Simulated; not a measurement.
**Amorphous tellurium (Te$_{56}$)**

The cell was made by melting and quenching with the CHGNet potential and then relaxed with DFT. The hot cell started wider than the set density and was brought back towards it in steps. It is the lowest in DFT energy of 4 quenches. It is a model cell: composition and starting density were chosen by hand, and all elements were melted together. The geometry includes D3(BJ) dispersion.

Calculation: PBE-D3(BJ), scalar-relativistic without spin-orbit coupling, PAW (unnamed code default set, large-core Te) (plane waves to 420 eV). Geometry, pressure, stress and energy are those of the PBE run. Its sampling: a 2×2×2 Γ-centred mesh; Fermi-Dirac width 0.05 eV; no spin polarisation. The levels at the Fermi energy are partly filled. A closed spacing in one fast-quenched cell at PBE doesn't show the material to be a metal.

```yaml
number_of_atoms_in_the_cell: 56
Density (volume relaxed, with D3(BJ)): 6.59 g/cm³
volume_per_atom: 32.17 Å³
Pressure on a 2×2×2 Γ-centred mesh: 2.2 kbar
Largest force and stress component on that mesh (the relaxation ran on one k-point at (1/4, 1/4, 1/4)): 0.25 eV/Å and 0.5 GPa
Energy relative to trigonal Te (lowest mix at this level among the phases computed, not always the ambient ones): 0.148 eV/atom
Gap on a 2×2×2 Γ-centred mesh (PBE): none (the bands overlap by 0.12 eV)
```

Neighbours within Te-Te 3.31 Å count as bonded.

| Property | Result |
|---|---|
| Mean coordination of Te | 4.00 (4 with 2, 12 with 3, 22 with 4, 16 with 5, 2 with 6) |
| Mean Te-Te bond | 3.065 Å (spread 0.129 Å, 112 counted) |
| Bond angle at Te | mean 105.2°, spread 30.5° |

Its density started from a set value of 5.80 g/cm³. Cooling (nominally 33 K/ps over its main leg) ran many orders faster than in experiment, which tends to leave more defects and strain. A cell of this size samples the disorder only roughly. Real amorphous tellurium consists mainly of twofold-coordinated chains, so the mostly three- to fivefold network here is a feature of this model cell and not a guide to the material's bonding. The volume was free in the relaxation, at fixed shape. Stress components on the final sampling reach 0.5 GPa. On a 2×2×2 Γ-centred mesh force components of up to 0.25 eV/Å stay, since the relaxation ran on one k-point at (1/4, 1/4, 1/4).
